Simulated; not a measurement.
# Stackings of Y-slab on PtS2

Shifts are of the upper layer in fractions of its own cell; each row is held in its registry by symmetry or ends near it. The vacuum step is the top level less the bottom one. Sheets (PtS2 octahedral (1T); the planes next to the gap being S below and Y above; layers strained to one cell).

Methods: PBE+D3(BJ) (plane waves to 420 eV, PAW); PBE (plane waves to 420 eV, PAW); r2SCAN (plane waves to 500 eV, PAW). Geometries and values that name no level are of the first. Spin–orbit coupling is left out. A dipole correction is on.

| registry and contact | space group | spacing (Å) | energy over the lowest (meV/Å²) | vacuum step (eV) |
|---|---|---|---|---|
| antiparallel, no shift, started at 2.9 Å; facing atoms over hollows or bridges | P3m1 | 1.97 | 63.5 | -1.71 |
| antiparallel, shifted by (1/3,2/3), started at 2.9 Å; facing atoms over hollows or bridges | P3m1 | 1.80 | 2.7 | -1.70 |
| parallel, no shift, started at 2.9 Å; facing Y atop S | P3m1 | 2.69 | 92.8 | -1.70 |
| parallel, shifted by (1/3,2/3), started at 2.9 Å; facing atoms over hollows or bridges | P3m1 | 1.98 | 62.3 | -1.70 |
| parallel, shifted by (2/3,1/3), started at 2.9 Å; facing atoms over hollows or bridges | P3m1 | 1.80 | 0.0 | -1.71 |
